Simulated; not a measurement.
## YSi2 (1 1 0) on Si0.75Ge0.25, ordered (1 1 1) (film strained to the substrate, started from cuts of the bulks and a machine-learned relaxation)

A periodic stack without vacuum, YSi2 (1 1 0) on Si0.75Ge0.25, ordered (1 1 1) (film strained to the substrate, started from cuts of the bulks and a machine-learned relaxation): substrate slab Ge5Si15, film Y5Si10, surface cells [[1, 0], [0, 1]] and [[1, 0], [-1, 1]], film strained by -4.8 and -0.8 %, outermost planes Si/GeSi and SiY/SiY as cut, which need not be the usual terminations and can put a slab off its formula.

The start was prepared with a machine-learned potential, and the result is one local minimum, with the in-plane cell held and forces under 0.04 eV/Å; the film can end far from its bulk form.

All values below come from PBE (plane waves to 420 eV, PAW). Spin–orbit coupling is left out; the runs are not spin-polarised; PBE gaps are too small against experiment. Its k-point mesh 9×5×1, Fermi–Dirac width 0.05 eV.

interface area: 26.5 Å²
period: 26.68 Å
gaps between the outermost planes at the two interfaces: 2.16 and 1.96 Å
Si–Y contacts across the interfaces within 1.22 times the sum of covalent radii: 6, mean 3.24 Å
Si–Si contacts across the interfaces within 1.22 times the sum of covalent radii: 3, mean 2.50 Å
Ge–Y contacts across the interfaces within 1.22 times the sum of covalent radii: 1, mean 3.16 Å
Ge–Si contacts across the interfaces within 1.22 times the sum of covalent radii: 1, mean 2.55 Å

```xyz
35
Lattice="3.9120 -0.0007 -0.0298 -3.9134 6.7677 -0.3233 -0.2051 1.4216 26.6413" Properties=species:S:1:pos:R:3 pbc="T T T"
Ge    -4.1714     6.5258     1.7189
Ge    -0.2607     2.1681     5.0353
Ge    -0.2266     4.5761     8.1567
Ge    -0.1895     7.0143    11.1890
Ge    -0.1949     2.6157    14.6613
Si    -2.2477     3.0950     1.7849
Si    -0.3187     4.2019     0.9076
Si     1.6806     0.8284     0.9793
Si    -2.1983     5.5387     4.9298
Si    -4.1571     6.5969     4.1251
Si    -2.2269     3.2846     4.1677
Si     1.7336     1.2044     8.2759
Si    -0.2311     2.2674     7.4562
Si    -2.1867     5.6874     7.2984
Si     1.7339     3.6161    11.3783
Si    -0.2234     4.6821    10.5688
Si     1.7574     1.3551    10.6501
Si    -2.1243     6.0354    14.5222
Si    -0.1713     7.0535    13.6032
Si     1.7817     3.7720    13.7565
Y      1.1500     4.1747    17.0644
Si    -0.8883     6.3468    16.6550
Si     3.0862     1.9227    17.0074
Y      1.1774     0.8218    19.2874
Si    -0.7660     3.0696    19.0877
Si    -0.7902     5.4179    18.8989
Y      1.2042     4.1614    21.1625
Si    -0.7593     6.3769    21.0918
Si     3.1444     1.9498    21.2245
Y     -2.7040     7.5005    23.0526
Si     3.1562     2.9053    23.4173
Si    -0.7408     5.2473    23.2496
Y      1.2108     4.1887    25.2759
Si    -0.7392     6.4545    25.2688
Si     3.1233     2.0369    25.6573
```
